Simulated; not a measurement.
Related cells compared by their spacing of layers.

Cell A: a slab of PtSe2 (CdI2 type, P-3m1) cut along (0001), 6 atoms, hexagonal cell of 3.77 Å (12.3 Å²), symmetry P-3m1, 7.5 Å thick under 16 Å of vacuum, in-plane vectors held at the crystal's; planes from bottom to top: (Se | Pt | Se) × 2, in two layers with no bond between them; all atoms within 0.5 Å of the crystal's sites, so no reconstruction; spin state with PBE: run without spin, k-point mesh 9×9×1.
```
CELL_PARAMETERS angstrom
      3.77141     0.00000     0.00000
     -1.88570     3.26614     0.00000
      0.00000     0.00000    23.23095
ATOMIC_POSITIONS crystal
  Se 0.33333 0.66667 0.33907
  Pt 0.00000 0.00000 0.39502
  Se 0.66667 0.33333 0.44967
  Se 0.33333 0.66667 0.55033
  Pt 0.00000 0.00000 0.60498
  Se 0.66667 0.33333 0.66093
```

Cell B: a slab of PtSe2 (CdI2 type, P-3m1) cut along (0001), 9 atoms, hexagonal cell of 3.77 Å (12.3 Å²), symmetry P-3m1, 12.3 Å thick under 16 Å of vacuum, in-plane vectors held at the crystal's; planes from bottom to top: (Se | Pt | Se) × 3, in three layers with no bond between them; all atoms within 0.5 Å of the crystal's sites, so no reconstruction; partly filled levels (a metallic host or states in the gap) with PBE; spin state with PBE: run without spin, k-point mesh 9×9×1.
```
CELL_PARAMETERS angstrom
      3.77141     0.00000     0.00000
     -1.88570     3.26614     0.00000
      0.00000     0.00000    28.05158
ATOMIC_POSITIONS crystal
  Se 0.33333 0.66667 0.28140
  Pt 0.00000 0.00000 0.32776
  Se 0.66667 0.33333 0.37299
  Se 0.33333 0.66667 0.45432
  Pt 0.00000 0.00000 0.50000
  Se 0.66667 0.33333 0.54568
  Se 0.33333 0.66667 0.62701
  Pt 0.00000 0.00000 0.67224
  Se 0.66667 0.33333 0.71860
```

Cell C: a slab of PtSe2 (CdI2 type, P-3m1) cut along (0001), 15 atoms, hexagonal cell of 3.77 Å (12.3 Å²), symmetry P-3m1, 21.9 Å thick under 16 Å of vacuum, in-plane vectors held at the crystal's; planes from bottom to top: (Se | Pt | Se) × 5, in five layers with no bond between them; all atoms within 0.5 Å of the crystal's sites, so no reconstruction; partly filled levels (a metallic host or states in the gap) with PBE; spin state with PBE: run without spin, k-point mesh 9×9×1.
```yaml
crystal:
  lattice:
    - [3.77141, 0.00000, 0.00000]
    - [-1.88570, 3.26614, 0.00000]
    - [0.00000, 0.00000, 37.69285]
  atoms:
    - { symbol: Se, position: [0.33333, 0.66667, 0.20946] }
    - { symbol: Pt, position: [0.00000, 0.00000, 0.24395] }
    - { symbol: Se, position: [0.66667, 0.33333, 0.27765] }
    - { symbol: Se, position: [0.33333, 0.66667, 0.33849] }
    - { symbol: Pt, position: [0.00000, 0.00000, 0.37242] }
    - { symbol: Se, position: [0.66667, 0.33333, 0.40640] }
    - { symbol: Se, position: [0.33333, 0.66667, 0.46606] }
    - { symbol: Pt, position: [0.00000, 0.00000, 0.50000] }
    - { symbol: Se, position: [0.66667, 0.33333, 0.53394] }
    - { symbol: Se, position: [0.33333, 0.66667, 0.59360] }
    - { symbol: Pt, position: [0.00000, 0.00000, 0.62758] }
    - { symbol: Se, position: [0.66667, 0.33333, 0.66151] }
    - { symbol: Se, position: [0.33333, 0.66667, 0.72235] }
    - { symbol: Pt, position: [0.00000, 0.00000, 0.75605] }
    - { symbol: Se, position: [0.66667, 0.33333, 0.79054] }
```

Plane-wave PAW calculations with the program, its default PAW set. Each column's cells are at rest at that level; cells on a host keep its relaxed lattice. Cells are local rest points, mostly with their start's symmetry. The meshes named are those of the closing points. The spacing is the gap in height between the facing Se planes of neighbouring layers, averaged over the gaps of a slab, with their range in brackets where they differ.

Values (Å):

```csv
system,PBE+D3(BJ)
A,2.34
B,2.28
C,2.27 (2.25 to 2.29)
```

With PBE+D3(BJ) the value is lowest for C and highest for A.
